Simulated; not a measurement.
HfVF6 (space group Fm-3m, No. 225; ferromagnetic)

```xyz
8
Lattice="0.0000 4.0738 4.0738 4.0738 0.0000 4.0738 4.0738 4.0738 0.0000" Properties=species:S:1:pos:R:3 pbc="T T T"
Hf     0.0000     0.0000     0.0000
V      4.0738     4.0738     4.0738
F      6.1501     4.0738     4.0738
F      1.9975     4.0738     4.0738
F      4.0738     6.1501     4.0738
F      4.0738     1.9975     4.0738
F      4.0738     4.0738     6.1501
F      4.0738     4.0738     1.9975
```

All numbers come from PBEsol+U (U_eff on d states: V 3.25 eV), no spin-orbit coupling. k-mesh 7×7×7 (Γ-centred); smearing 0.05 eV (Fermi–Dirac).

```json
{
  "volume_per_atom": "16.90 Å³",
  "density": "4.22 g/cm³",
  "band_gap": "3.44 eV, indirect, X → Γ",
  "Electron mass (principal values)": "0.61 mₑ",
  "magnetic_state": "ferromagnetic",
  "total_energy": "-2911.802 eV/atom (σ→0; compares only within this code and set-up)"
}
```

Other magnetic orders, which the real material may have, were not ruled out. With Hf present, leaving out spin-orbit coupling can change the band edges. Masses are band curvatures over ±0.01 Å⁻¹ around the edge. Stability against distortions was not tested. The U values are a database's picks, fitted on other projectors than the ortho-atomic ones used here.
